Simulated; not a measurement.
The structure below was relaxed with r2SCAN, PAW, 500 eV (scalar-relativistic without spin-orbit coupling).

Space group Pmmn, origin choice 1 (No. 59); a = 3.3199 Å, b = 4.7336 Å, c = 6.7089 Å, α = β = γ = 90.00°

```csv
atom,site,symmetry,x,y,z
N,2a,mm2,0.0000,0.0000,0.8861
N,2a,mm2,0.0000,0.0000,0.3588
Zr,2b,mm2,0.5000,0.0000,0.1214
Y,2b,mm2,0.0000,0.5000,0.3731
```

**Question.** Write out a cell with all atoms.

**Answer.** 
```xyz
8
Lattice="3.3199 0.0000 0.0000 0.0000 4.7336 0.0000 0.0000 0.0000 6.7089" Properties=species:S:1:pos:R:3 pbc="T T T"
N      0.0000     0.0000     5.9449
N      1.6600     2.3668     4.3016
N      0.0000     0.0000     2.4073
N      1.6600     2.3668     0.7640
Zr     0.0000     2.3668     5.8946
Y      1.6600     0.0000     4.2061
Y      0.0000     2.3668     2.5028
Zr     1.6600     0.0000     0.8143
```
This is the conventional cell.

Each cell is one ordered arrangement of few atoms, which overstates ordering effects compared with a random alloy. Stability against distortions was not tested. All final runs are without spin polarisation. The cell was made from ZrN by this change: x(Y) = 0.5, 8 atoms, Pmmn.
